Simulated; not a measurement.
Input and output of a zone-centre phonon calculation for Cs3Bi (Fm-3m, 4 atoms in the cell).

Computed with LDA (PW92), default PAW files made with PBE (plane waves).

```xyz
4
Lattice="0.0000 4.6731 4.6731 4.6731 0.0000 4.6731 4.6731 4.6731 0.0000" Properties=species:S:1:pos:R:3 pbc="T T T"
Cs     2.3366     2.3366     2.3366
Cs     7.0097     7.0097     7.0097
Cs     4.6731     4.6731     4.6731
Bi     0.0000     0.0000     0.0000
```

Reference input (self-consistent single point, DFT, LDA (PW92), plane waves, default PAW files made with PBE): basis.ecutwfc = 420 eV; kpoints.mp_grid.grid = 5 5 5; hamiltonian.xc = lda; hamiltonian.pseudopotentials = {kind: paw} (the program's default PAW files); scf.occupations.method = gaussian; scf.occupations.width = 0.272 eV. This run's input differs from it in these lines:

Input:
```diff
@@ -14,3 +14,3 @@
 kpoints:
-  mp_grid: { grid: [5, 5, 5] }
+  mp_grid: { grid: [2, 2, 2] }
 hamiltonian:
@@ -19,7 +19,7 @@
 scf:
-  occupations: { method: gaussian, width: 0.272 }
-output:
-  forces: true
-  eigenvalues: true
-  stress: true
+  occupations: { method: fixed }
+phonons:
+  method: dfpt
+  dielectric: true
+  rigid_motions: translations
```

Log, with long lists cut:

```
SCF iter   1: F=—  HF=-28601.944131 eV  |F-HF|=—  |Δ(HF+E_count)|=         —  Δρ=3.67e-3  dr2=7.47e-2  ethr=1.77e-3  ⟨swp⟩=6.2  Hψ=507  notcnv=0  defer=8
all-band conjugate gradients solve this SCF's bands
preconditioner: auto → Resta (q_TF=auto, 2.096 Å⁻¹)
SCF iter   2: F=—  HF=-28601.922245 eV  |F-HF|=—  |Δ(HF+E_count)|=   2.19e-2  Δρ=1.58e-3  dr2=6.40e-3  ethr=1.78e-4  ⟨swp⟩=2.0  Hψ=192  notcnv=0  defer=11
   [... lines left out ...]
SCF iter   5: F=—  HF=-28601.919768 eV  |F-HF|=—  |Δ(HF+E_count)|=   4.16e-6  Δρ=1.51e-5  dr2=4.99e-7  ethr=7.41e-8  ⟨swp⟩=2.2  Hψ=192  notcnv=0  defer=8
SCF iter   6: F=—  HF=-28601.919708 eV  |F-HF|=—  |Δ(HF+E_count)|=   6.00e-5  Δρ=2.63e-6  dr2=1.69e-8  ethr=1.19e-9  ⟨swp⟩=2.4  Hψ=224  notcnv=0  defer=7
SCF iter   7: F=—  HF=-28601.919708 eV  |F-HF|=—  |Δ(HF+E_count)|=   2.25e-9  Δρ=5.67e-7  dr2=5.53e-10  ethr=4.02e-11  ⟨swp⟩=2.0  Hψ=229  notcnv=0  defer=7
SCF iter   8: F=-28601.919708 eV  HF=-28601.919708 eV  |F-HF|=3.64e-12  |Δ(HF+E_count)|=  1.35e-10  Δρ=9.61e-8  dr2=1.96e-11  ethr=1.00e-12  ⟨swp⟩=14.4  Hψ=1017  notcnv=0
SCF 1 converged in 8 iterations: F = -28601.919708 eV  dr2 = 1.96e-11
DFPT response loops at Γ: preconditioner auto → Resta (q_TF=auto, 2.096 Å⁻¹)  ε∞=38.1 (no band partly filled) …
── the response to a field inside a basis, on 8×8×8 k-points: an SCF that follows is theirs, and a resumed run solves both again ──
Crystal: 4 atoms, lattice volume = 204.103 Å³
Bands: 22, of which v1, the nominal top of the filled ones, is band 21 counted from 1 (20 counted from 0)
k-points: 60
Initial density: handed on by an earlier stage of this run
Initial wavefunctions: pseudopotential atomic-orbital guess (no wavefunctions were taken with the density)
Eigensolver: Dense (60 Hₖ)
   [... lines left out ...]
WARN: field response: ε∞ stands inside a basis, on 8×8×8 points …
Free energy (F): -28601.919708 eV
Fermi energy:    5.921101 eV
   [... lines left out ...]
         47.78      2             0.3841
         49.09      3             0.0000
         51.64      1             0.5825
  optical modes at Γ + LO–TO along q̂ = [0.0000, 0.0000, 1.0000]:
      ω (cm⁻¹)  modes    IR ((D/Å)²/amu)
        -32.73      2             3.0385
         20.80      1             1.1288
         47.78      2             0.3841
         49.09      3             0.0000
         51.64      1             0.5825
```

The run's two self-consistent cycles, on the 2×2×2 and the 8×8×8 mesh, took 14 iterations in all.

Summary of the result:
```
Property                                                                                                                          Result
----------------------------------------------------------------------------------------  ----------------------------------------------
Free energy E − TS (on the zero of these files)                                                                           -28601.9197 eV
Top of the valence band (on the code's own zero)                                                                                 5.92 eV
Gap on the k-point mesh                                                                                                          0.04 eV
Zone-centre frequencies (cm⁻¹; negative means imaginary)                                  -33, -33, -33, 0, 0, 0, 48, 48, 48, 49, 49, 49
ε∞ on 8×8×8 k-points, which may be far from converged in small-gap cells (xx, yy, zz)                                   9.47, 9.47, 9.47
Born charges on 8×8×8 k-points (mean of the diagonal, e)                                             Cs 0.80, Cs 0.80, Cs 1.54, Bi -3.13
```

The starting cell comes from a database of computed structures (which also holds hypothetical and non-ambient phases and stackings), without a prior relaxation at this level. Its lattice was rescaled by up to half a per cent. Spin-orbit coupling is off. The frequencies listed for the zone centre hold no LO-TO term. They rest on a ground state from a coarse 2×2×2 mesh, so the imaginary mode may come from the mesh and doesn't by itself show that the crystal is unstable. The free energy, band edge and gap come from the same coarse mesh and aren't converged either: on the reference input's 5×5×5 mesh, the gap is 0.19 eV and the free energy -28602.178 eV.

Cost on one core of a shared machine: roughly 2 min.
